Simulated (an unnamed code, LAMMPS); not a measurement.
# Σ65 (740) [001] symmetric tilt, annealed from start 2, in Si (diamond structure)

Cell 44.10 × 16.41 × 25.78 Å, Si912, 912 atoms. Prepared with LAMMPS with modified Tersoff potential of Kumagai et al. (Si.tersoff.mod): 40 ps at 1250 K, cooling over 40 ps and minimisation with the cell free along the normal, at the potential's lattice parameter; then scaled to the PBE one. 

That structure was relaxed on with PBE, support functions at accuracy medium on the grid of 420 eV run with the unnamed code. Basis: localised support functions (accuracy medium) on a full density matrix. k-points: zone centre alone; occupations: Fermi-Dirac, 0.020 eV; spin polarisation not allowed. No spin-orbit coupling.

Geometry partly relaxed: the largest remaining force component is 0.284 eV/Å.

Problem. What does DFT change in the classical structure?

Solution. The energy falls by 11.5 meV an atom over 14 steps; atoms move by 0.141 Å root mean square, 1.30 Å at most.
```
quantity                                                     classical minimum  after DFT steps
-----------------------------------------------------------  -----------------  ---------------
3-fold atoms (%)                                                           0.1              0.5
4-fold atoms (%)                                                          94.5             97.8
5-fold atoms (%)                                                           4.9              1.6
6-fold atoms (%)                                                           0.4              0.0
spread of bond angles (°)                                                  9.8              8.1
energy over the crystal(s), each by its own level (eV/atom)              0.101            0.089
```
